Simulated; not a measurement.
# CoGe (C2/m, No. 12; start mp-21237): properties by level of theory

```csv
level (code),equilibrium volume per atom (Å³/atom),formation enthalpy (eV/atom)
PBE,13.39,…
PBEsol,12.82,…
PBE-D4,…,…
```

Question: Some entries are withheld; supply them.

Answer: 
- PBE, formation enthalpy (eV/atom): -0.205
- PBEsol, formation enthalpy (eV/atom): -0.292
- PBE-D4, equilibrium volume per atom (Å³/atom): 12.95
- PBE-D4, formation enthalpy (eV/atom): -0.274

Caveats: the relaxation could not lower the start's symmetry, so the cell can be a saddle point above a distorted one (PBE, PBEsol, PBE-D4). The program's density-functional and Hartree–Fock values are scalar-relativistic unless marked +SOC, with PAW data made under PBE.

The crystal itself was run without spin with PBE, PBEsol, PBE-D4.

Static lattice: no zero-point or thermal effects.

A start named mp-… is a Materials Project structure, which can be a computed phase never made.
